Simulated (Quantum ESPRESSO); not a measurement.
# Several settings converged on MoSe2 (R3m, 3 atoms in the cell)

```
CELL_PARAMETERS angstrom
      1.65177     0.95365     6.82549
     -1.65177     0.95365     6.82549
      0.00000    -1.90730     6.82549
ATOMIC_POSITIONS crystal
  Mo 0.66920 0.66920 0.66920
  Se 0.41385 0.41385 0.41385
  Se 0.25306 0.25306 0.25306
```

Base method: PBEsol, GBRV 1.5 ultrasoft (PBESOL) pseudopotentials (plane waves; Quantum ESPRESSO 7.5).

Base settings: ecutwfc = 40 Ry; ecutrho = 320 Ry; occupations = smearing; smearing = fermi-dirac; degauss = 0.00147 Ry; potentials = {Mo: mo_pbesol_v1.uspp.F.UPF, Se: se_pbesol_v1.uspp.F.UPF}; K_POINTS = automatic 4 4 4 0 0 0; conv_thr = 1e-09 Ry.

The count of work is k-points × plane waves × bands × iterations; it is no time. 

**The SCF threshold**

The mesh stays at the base's, so the ladder's end is converged at best in this setting alone.

Only quantities that move along the ladder and can be compared are tabulated.

```csv
conv_thr,free energy less the last step's (meV/atom),largest difference of a force vector from the last step's (eV/Å),count of work / last
0.0073 Ry,2.81,0.077,0.31
0.00073 Ry,0.16,0.036,0.46
7.3e-05 Ry,0.16,0.036,0.46
7.3e-07 Ry,0.00,0.001,0.62
7.3e-09 Ry,0.00,0.000,0.69
1e-09 Ry,0.00,0.000,0.77
7.3e-12 Ry,0.00,0.000,0.85
7.3e-14 Ry,0.00,0.000,1.0
```

Coarsest conv_thr that holds the forces within 0.005 eV/Å of the last step, with all finer ones: 7.3e-07 Ry; the step before is off by 0.036 eV/Å.

Coarsest conv_thr that holds the free energy within 0.5 meV/atom of the last step, with all finer ones: 0.00073 Ry; the step before is off by 2.8 meV/atom.

**The width of Fermi-Dirac smearing**

The mesh stays at the base's, so the ladder's end is converged at best in this setting alone.

This layered MoSe2 is a semiconductor: once the width is small against the gap, the occupations hardly change, and narrower widths need no finer mesh, as they would in a metal.

Only quantities that move along the ladder and can be compared are tabulated; pressure and forces are left out.

```tsv
degauss	free energy less the last step's (meV/atom)	energy extrapolated to zero width less the last step's (meV/atom)
0.073499 Ry	-724.10	218.24
0.036749 Ry	-85.90	70.16
0.0147 Ry	-1.26	2.24
0.0073499 Ry	0.00	0.00
```

Widest degauss that holds the energy extrapolated to zero width within 2 meV/atom: not settled: the last two steps still differ by 2.2 meV/atom, over half the tolerance, so the ladder does not show it.

Widest degauss that holds the free energy within 5 meV/atom of the last step, with all finer ones: 0.0147 Ry; the step before is off by 86 meV/atom.

On the base run: the starting cell comes from a database of computed structures (which also holds hypothetical and non-ambient phases and stackings), without a prior relaxation at this level. Its lattice was rescaled by up to half a per cent. One atom was moved a little off its site on purpose. Spin polarisation is off. In the base run, forces exceed 1 eV/Å.
